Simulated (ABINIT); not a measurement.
A self-consistent single point of LaCuSeO (P4/nmm, 8 atoms in the cell) with ABINIT.

Computed with PBEsol, PAW (JTH v2.0 PBE PAW, files made for PBE) (plane waves; ABINIT).

The change in words: lattice scaled by 0.98. Reference geometry:
```yaml
crystal:
  lattice:
    - [4.06951, 0.00000, 0.00000]
    - [0.00000, 4.06951, 0.00000]
    - [0.00000, 0.00000, 8.82454]
  atoms:
    - { symbol: La, position: [0.00000, 0.50000, 0.85998] }
    - { symbol: La, position: [0.50000, 0.00000, 0.14002] }
    - { symbol: Cu, position: [0.50000, 0.50000, 0.50000] }
    - { symbol: Cu, position: [0.00000, 0.00000, 0.50000] }
    - { symbol: Se, position: [0.00000, 0.50000, 0.33079] }
    - { symbol: Se, position: [0.50000, 0.00000, 0.66921] }
    - { symbol: O, position: [0.50000, 0.50000, 0.00000] }
    - { symbol: O, position: [0.00000, 0.00000, 0.00000] }
```

Reference input (self-consistent single point, DFT, PBEsol, plane waves, PAW (JTH v2.0 PBE PAW, files made for PBE)): pseudos = [La.GGA_PBE-JTH.xml, Cu.GGA_PBE-JTH.xml, Se.GGA_PBE-JTH.xml, O.GGA_PBE-JTH.xml]; ecut = 30 Ha; pawecutdg = 60 Ha; pawxcdev = 0; ixc = -116133; occopt = 1; ngkpt = 5 5 3; nshiftk = 1; shiftk = 0 0 0; potentials = JTH v2.0 PBE PAW; nband = 45; kptopt = 1. This run's input differs from it in these lines:

```diff
@@ -5,5 +5,5 @@
 rprim
-         7.6902593614    0.0000000000    0.0000000000
-         0.0000000000    7.6902593614    0.0000000000
-         0.0000000000    0.0000000000   16.6759637758
+         7.5364545521    0.0000000000    0.0000000000
+         0.0000000000    7.5364545521    0.0000000000
+         0.0000000000    0.0000000000   16.3424441223
 natom 8
```

Output (repeated stretches shortened):

```
--- !BeginCycle
solver: {iscf: 17, nstep: 100, nline: 4, wfoptalg: 10, }
tolerances: {tolvrs: 1.00E-10, }
...

     iter   Etot(hartree)      deltaE(h)  residm     nres2
 ETOT  1  -504.88427880545    -5.049E+02 2.374E+00 3.136E+03
 ETOT  2  -533.47644165600    -2.859E+01 1.714E+00 3.780E+03
 ETOT  3  -510.37337274162     2.310E+01 2.232E+00 1.157E+03
 ETOT  4  -511.26121250675    -8.878E-01 4.249E-01 3.202E+02
 ETOT  5  -512.38815100774    -1.127E+00 7.269E-02 2.818E+02
   [... 36 lines left out ...]
 ETOT 42  -511.54924820338     3.204E-10 2.272E-05 3.673E-08
 ETOT 43  -511.54924820342    -3.968E-11 1.464E-05 6.187E-09
 ETOT 44  -511.54924820340     2.308E-11 1.685E-05 1.544E-09
 ETOT 45  -511.54924820340     1.535E-12 1.072E-05 6.132E-11
 At SCF step   45       nres2   =  6.13E-11 < tolvrs=  1.00E-10 =>converged.

 Cartesian components of stress tensor (hartree/bohr^3)
  sigma(1 1)= -1.06639036E-04  sigma(3 2)=  0.00000000E+00
  sigma(2 2)= -1.06639036E-04  sigma(3 1)=  0.00000000E+00
  sigma(3 3)= -7.75396243E-05  sigma(2 1)=  0.00000000E+00

 ----iterations are completed or convergence reached----

 reduced coordinates (array xred) for    8 atoms
       0.000000000000      0.500000000000      0.859980000000
       0.500000000000      0.000000000000      0.140020000000
       0.500000000000      0.500000000000      0.500000000000
       0.000000000000      0.000000000000      0.500000000000
       0.000000000000      0.500000000000      0.330790000000
       0.500000000000      0.000000000000      0.669210000000
   [... lines left out ...]
 Fermi (or HOMO) energy (hartree) =   0.16794   Average Vxc (hartree)=  -0.41260
   [... lines left out ...]
local_psp           : -4.11089396299806E+02
total_energy        : -5.11549249762029E+02
total_energy_eV     : -1.39199629985696E+04
...

-Cartesian components of stress tensor (GPa)         [Pressure=  2.8521E+00 GPa]
- sigma(1 1)= -3.13742822E+00  sigma(3 2)=  0.00000000E+00
- sigma(2 2)= -3.13742822E+00  sigma(3 1)=  0.00000000E+00
- sigma(3 3)= -2.28129413E+00  sigma(2 1)=  0.00000000E+00

 Calculation completed.
```

The run converged in 45 iterations. Against the reference run the free energy goes down by 2.9 meV/atom, the pressure goes from -3.78 to 2.85 GPa, the largest force goes from 0.196 to 0.784 eV/Å and the gap on the mesh goes from 1.434 to 1.458 eV.

The starting cell comes from a database of computed structures (which also holds hypothetical and non-ambient phases and stackings), without a prior relaxation at this level. For this run, on top of that: lattice scaled by 0.98. The potentials were made for another functional than the one used.

Cost on one core of a shared machine: roughly 9 min.
